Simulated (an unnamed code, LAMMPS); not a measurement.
## Crystalline C, 1000 atoms, one frame of classical dynamics at 1200 K, cell scaled from the potential's lattice parameter to the PBE one and held

Cell 17.86 × 17.86 × 17.86 Å, C1000, 1000 atoms. Prepared with LAMMPS with Erhart-Albe potential (SiC_Erhart-Albe.tersoff): 30 ps at 1200 K at fixed volume, last frame. 

The numbers are results of PBE, support functions at accuracy medium on the grid of 420 eV (PAW; the unnamed code), not measurements.

Basis: localised support functions (accuracy medium) on a full density matrix. k-points: zone centre alone; occupations: Fermi-Dirac, 0.10 eV; spin polarisation not allowed. Spin-orbit coupling is left out.

```
Item                                                                                Value
----------------------------------------  -----------------------------------------------
coordination (neighbours within 1.795 Å)                                   100.0 % 4-fold
C-C bonds, mean ± spread                                                  1.549 ± 0.053 Å
bond angles, mean ± spread                                                  109.4° ± 3.4°
pressure (static part)                                                           3.70 GPa
cost of the final run                     roughly 3 core-hours, 23 SCF iterations, 17 GiB
```
